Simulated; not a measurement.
## Ga2S3: response to strain and stress

Base system: Ga2S3 (space group P-3m1, No. 164; a = 3.568 Å, c = 10.067 Å). Axes: x lies along a and z along c of the hexagonal cell.

Atoms relax in every strained cell; under biaxial strain the out-of-plane vector relaxes, under stress the whole cell.

The values are results of PBE (plane waves to 420 eV, PAW, without spin-orbit coupling), not measurements.

Task: Only one of these changes the space group of the base. Which?
A. biaxial strain +4.00 %, plane normal [001]
B. biaxial strain +4.08 %, plane normal [001]
C. biaxial strain −4.75 %, plane normal [001]
D. tensor shear ε_yz = +0.63 %

Result: D, tensor shear ε_yz = +0.63 %. Computed: biaxial strain +4.00 %, plane normal [001]: P-3m1 (No. 164); biaxial strain −4.75 %, plane normal [001]: P-3m1 (No. 164); tensor shear ε_yz = +0.63 %: C2/m (No. 12); biaxial strain +4.08 %, plane normal [001]: P-3m1 (No. 164)

Each relaxation kept the symmetry of its starting cell; stability was not tested. So far from ambient conditions the real material may have changed phase. Ga2S3 in this structure type is a model phase that may not exist.

The program is a first-principles code.
